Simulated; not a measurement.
## A computed series for Sn: response to strain

The parent structure is Sn in the diamond structure (space group Fd-3m, No. 227).

```xyz
2
Lattice="0.0000 3.2832 3.2832 3.2832 0.0000 3.2832 3.2832 3.2832 0.0000" Properties=species:S:1:pos:R:3 pbc="T T T"
Sn     0.0000     0.0000     0.0000
Sn     1.6416     1.6416     1.6416
```

Strains are applied to the cell and any free atomic positions relax.

The values are results of an electronic-structure code, r2SCAN, PAW, cutoff 500 eV, no SOC, not measurements.

Notes on the quantities. energy relative to the base: free energy F.

```json
[
 {"variant": "base", "band gap": "zero", "energy relative to the base": "0 meV/atom", "pressure": "0.0 GPa", "shortest interatomic distance": "2.843 Å"},
 {"variant": "isotropic strain −3.00 %", "band gap": "0.06 eV", "energy relative to the base": "+43 meV/atom", "pressure": "4.9 GPa", "shortest interatomic distance": "2.758 Å"},
 {"variant": "isotropic strain −2.50 %", "band gap": "zero", "energy relative to the base": "+29 meV/atom", "pressure": "3.9 GPa", "shortest interatomic distance": "2.772 Å"},
 {"variant": "isotropic strain −2.00 %", "band gap": "zero", "energy relative to the base": "+18 meV/atom", "pressure": "3.0 GPa", "shortest interatomic distance": "2.786 Å"},
 {"variant": "isotropic strain −1.50 %", "band gap": "zero", "energy relative to the base": "+10 meV/atom", "pressure": "2.2 GPa", "shortest interatomic distance": "2.801 Å"},
 {"variant": "isotropic strain −1.00 %", "band gap": "zero", "energy relative to the base": "+4.5 meV/atom", "pressure": "1.4 GPa", "shortest interatomic distance": "2.815 Å"},
 {"variant": "isotropic strain −0.50 %", "band gap": "zero", "energy relative to the base": "+1.1 meV/atom", "pressure": "0.7 GPa", "shortest interatomic distance": "2.829 Å"}
]
```

Stability against distortions was not tested. The zero gap of unstrained Sn in this structure is real: grey tin is a zero-gap semimetal. Spin-orbit coupling, left out here, splits the p-like levels at the top of the valence band, so the small gap at −3.00 % may not survive it.
